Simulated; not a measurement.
Starting structure for the (321) surface of bcc Mo in its 1x1 cell, outermost plane spacing 0.84 Å in the ideal cut.

```
CELL_PARAMETERS angstrom
      2.73735     0.00000     0.00000
     -0.91245     6.82815     0.00000
      0.00000     0.00000    26.50000
ATOMIC_POSITIONS crystal
  Mo 0.78571 0.35714 0.30873
  Mo 0.57143 0.71429 0.34061
  Mo 0.35714 0.07143 0.37249
  Mo 0.14286 0.42857 0.40437
  Mo 0.92857 0.78571 0.43624
  Mo 0.71429 0.14286 0.46812
  Mo 0.50000 0.50000 0.50000
  Mo 0.28571 0.85714 0.53188
  Mo 0.07143 0.21429 0.56376
  Mo 0.85714 0.57143 0.59563
  Mo 0.64286 0.92857 0.62751
  Mo 0.42857 0.28571 0.65939
  Mo 0.21429 0.64286 0.69127
```

Method: PBE (plane waves to 420 eV, PAW).

Model: 13-atom slab, 10.1 Å thick at the start (thin: gaps and levels are the slab's own), 14x6x1 mesh, Fermi-Dirac 0.1 eV, dipole correction, all atoms relaxed; symmetry of the start imposed; no spin, no spin-orbit, no U.

Task: Which atoms move most when this structure relaxes, how far, and what energy is gained?

Result: the energy falls by 0.49 eV. Moves over a fifth of the largest (Å, atoms counted from 1):

```json
[
 {"atom": "Mo1", "Δx": "0.03", "Δy": "0.04", "Δz": "0.20"},
 {"atom": "Mo13", "Δx": "-0.03", "Δy": "-0.04", "Δz": "-0.20"},
 {"atom": "Mo2", "Δx": "0.06", "Δy": "0.01", "Δz": "0.11"},
 {"atom": "Mo12", "Δx": "-0.06", "Δy": "-0.01", "Δz": "-0.11"}
]
```

Path of the relaxation:

```csv
step,E − E_final (eV),largest force component (eV/Å)
1,0.488,1.528
2,0.090,0.796
3,0.034,0.282
4,0.008,0.123
5,0.000,0.027
6,0.000,0.006
```
